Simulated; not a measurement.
For ZrO2 (model structure, from the cotunnite type, Pnma, No. 62), PBEsol (PAW) gives:

cohesive energy: 7.98 eV/atom
band gap: 2.83 eV

Problem. What does r²SCAN (PAW) give for the same quantities?

Solution. 
- cohesive energy: 7.44 eV/atom (decreases by 0.54 eV/atom)
- band gap: 3.45 eV (increases by 0.62 eV)

Changes are worked out from the printed values.

Cohesive energies are taken against spin-polarised free atoms. At both levels the Zr atom is in a quintet state (4 μB), whereas the real atom's ground state is a triplet (2 μB).

Unless a cell is named, each level is at its own relaxed cell (PBEsol 9.94, r²SCAN 10.11 Å³/atom).

Levels without +SOC have no spin–orbit coupling; where heavier elements are present it shifts gaps, mostly down, and can invert bands. Density-functional gaps are differences of (generalised) Kohn–Sham levels.

The program's density-functional and Hartree–Fock values are scalar-relativistic unless marked +SOC, with PAW data made under PBE.

A model structure was made by putting elements into a prototype or built by hand; it is no filed structure, need not be a known phase, and can be a saddle point held by its symmetry.
